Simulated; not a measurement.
Consider BeSe in the zinc blende structure (space group F-43m, No. 216; a = 5.1289 Å).

Now apply this change: full substitution Se → S, then cell and atoms are relaxed.

Levels (PAW): PBEsol (420 eV, spin-orbit coupling left out); r2SCAN (500 eV, spin-orbit coupling left out); HSE06 (420 eV, no SOC).

One geometry, relaxed with PBEsol, under each level:

Notes on the quantities. hole mass: degenerate bands, along [100].

| level | band gap | lowest conduction level above the VBM at special points | electron mass | hole mass | pressure |
|---|---|---|---|---|---|
| PBEsol | 2.91 eV | X 2.91 eV; K 4.19 eV; U 4.19 eV; L 5.38 eV | 0.80 mₑ along k, 0.28 mₑ across (at X) | 0.33, 0.55, 0.55 mₑ (at Γ) | 0.01 GPa |
| r2SCAN | 3.55 eV | X 3.55 eV; K 4.83 eV; U 4.83 eV; L 6.10 eV | 0.78 mₑ along k, 0.28 mₑ across (at X) | 0.34, 0.55, 0.55 mₑ (at Γ) | 1.92 GPa |
| HSE06 | … | … | – | – | – |

**Question.** Give the withheld HSE06 results.

**Answer.** 
- HSE06, band gap: 4.04 eV
- HSE06, lowest conduction level above the VBM at special points: X 4.04 eV; K 5.37 eV; U 5.37 eV; Γ 6.87 eV

Single points use the geometry relaxed with PBEsol. Their cutoffs differ, which shifts pressures a little. HSE06 gaps are upper bounds (no full band path). Masses are band curvatures over ±0.01 Å⁻¹ around the edge. Along k means along the line from Γ to the band edge. Stability against distortions was not tested.
